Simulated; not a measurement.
System: rock-salt ZrN. Method: r²SCAN (PAW).

Run with plane-wave cutoff 600 eV, 24×24×24 k mesh, Fermi–Dirac smearing of a width set by the program, scalar-relativistic PAW data made under PBE.

Computed at the level's own relaxed cell.

Hill averages of the elastic tensor: K = 262.5 GPa, G = 157.8 GPa. Volume 12.056 Å³/atom, mean atomic mass 52.615 u.

Question: Work out the density, the sound velocities of a polycrystal and the elastic Debye temperature, and Pugh's ratio at this level.

Answer: ρ = 1.66054 × 52.615/12.056 = 7.247 g/cm³. v_l = √[(K + 4G/3)/ρ] = 8.078 km/s and v_t = √(G/ρ) = 4.666 km/s. The mean follows from 3/v_m³ = 1/v_l³ + 2/v_t³: v_m = 5.180 km/s. Θ_D = (ħ/k_B) v_m (6π²/V)^(1/3) = 76.38 K Å s/km × 5.180 × 1.6999 Å⁻¹ = 673 K, counting all atoms of the cell. K/G = 1.66, to be set beside Pugh's rough bound of 1.75 between brittle and ductile metals.
